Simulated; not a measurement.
**Short convergence ladders for the (111) slab of PtAl2 (cut from a parent of space group no. 225; 9 atoms in the cell)**

```
Al2Pt
1.0
    4.19154     0.00000     0.00000
    2.09577     3.62998     0.00000
    0.00000     0.00000    22.55599
Al Pt
6 3
Cartesian
  4.19154   2.41999   7.00000
  2.09577   1.20999   8.71119
  0.00000   0.00000  10.42240
  4.19154   2.41999  12.13359
  2.09577   1.20999  13.84480
  4.19154   0.00000  15.55598
  0.00000   0.00000   7.85560
  2.09577   1.20999  11.27799
  4.19154   2.41999  14.70039
```

Base method: PBE (plane waves, PAW).

Base settings: basis.ecutwfc = 30.9 Ry; kpoints.mp_grid.grid = 8 8 1; hamiltonian.xc = pbe; hamiltonian.pseudopotentials = {kind: paw} (the program's default PAW files); scf.occupations.method = gaussian; scf.occupations.width = 0.0073 Ry.

The count of work is k-points × plane waves × bands × iterations; it is no time. 

**The vacuum**

The mesh stays at the base's, so the ladder's end is converged at best in this setting alone.

Only quantities that move along the ladder and can be compared are tabulated.

| vacuum between outermost atoms (Å) | free energy less the last step's (meV/atom) | largest difference of a force vector from the last step's (eV/Å) | count of work / last |
|---|---|---|---|
| 3.0 | -125.15 | 0.899 | 0.26 |
| 4.0 | -44.58 | 0.421 | 0.28 |
| 5.0 | -13.85 | 0.143 | 0.35 |
| 6.0 | -4.36 | 0.034 | 0.33 |
| 7.0 | -1.40 | 0.011 | 0.35 |
| 8.0 | -0.44 | 0.005 | 0.38 |
| 10.0 | -0.04 | 0.001 | 0.42 |
| 12.0 | 0.00 | 0.000 | 0.46 |
| 14.0 | 0.00 | 0.000 | 0.51 |
| 17.0 | 0.00 | 0.000 | 0.58 |
| 20.0 | 0.00 | 0.000 | 0.74 |
| 25.0 | 0.00 | 0.000 | 0.76 |
| 30.0 | 0.00 | 0.000 | 1.0 |

Smallest vacuum between outermost atoms (Å) that holds the forces within 0.02 eV/Å of the last step, with all finer ones: 7.0, at 0.35 of the last step's count of work; the step before is off by 0.034 eV/Å.

Smallest vacuum between outermost atoms (Å) that holds the free energy within 1 meV/atom of the last step, with all finer ones: 8.0, at 0.38 of the last step's count of work; the step before is off by 1.4 meV/atom.

**The plane-wave cutoff**

The mesh stays at the base's, so the ladder's end is converged at best in this setting alone.

Only quantities that move along the ladder and can be compared are tabulated.

| basis.ecutwfc | free energy less the last step's (meV/atom) | largest difference of a force vector from the last step's (eV/Å) | count of work / last |
|---|---|---|---|
| 15.4 Ry | 2588.30 | 0.025 | 0.14 |
| 18.4 Ry | 592.24 | 0.094 | 0.17 |
| 21.7 Ry | 89.98 | 0.047 | 0.21 |
| 26.1 Ry | 6.54 | 0.004 | 0.28 |
| 30.9 Ry | 1.11 | 0.001 | 0.31 |
| 37.1 Ry | 0.23 | 0.000 | 0.41 |
| 46.3 Ry | 0.08 | 0.000 | 0.57 |
| 61.7 Ry | 0.00 | 0.000 | 1.0 |

Coarsest basis.ecutwfc that holds the forces within 0.02 eV/Å of the last step, with all finer ones: 26.1 Ry, at 0.28 of the last step's count of work; the step before is off by 0.047 eV/Å.

Coarsest basis.ecutwfc that holds the free energy within 2 meV/atom of the last step, with all finer ones: 30.9 Ry, at 0.31 of the last step's count of work; the step before is off by 6.5 meV/atom.

**The depth of the relaxed slab**

On a (111) slab of PtAl2 (cut from a parent of space group no. 225; 3 atoms in the cell), and deeper slabs.

In this ladder: relax = atoms; relax.f_tol = 0.02 eV/Å.

Surface energy = (E_slab − N e_bulk)/2A, with e_bulk from the bulk crystal on its finest mesh (220 k-points); errors per atom of slab and bulk, whose meshes differ, grow with N.

The mesh stays at the base's, so the ladder's end is converged at best in this setting alone.

Only quantities that move along the ladder and can be compared are tabulated.

| atoms | surface energy (J/m²) | relaxation steps |
|---|---|---|
| 3 | 1.099 | 7 |
| 6 | 1.168 | 4 |
| 12 | 1.177 | 5 |
| 15 | 1.169 | 4 |

Smallest size that holds the surface energy within 0.02 J/m² of the last step, with all finer ones: 6; the step before is off by 0.070 J/m².

On the base run: the starting cell has typed, rounded lattice constants, without a prior relaxation at this level. The slab is cut from that crystal, and its faces are unrelaxed. Its lattice was rescaled by up to half a per cent. Spin polarisation is off.

Left out of this page: 1 run of the series outside the window shown, repeating another row's setting, or not comparable.

Keys are those of the program.
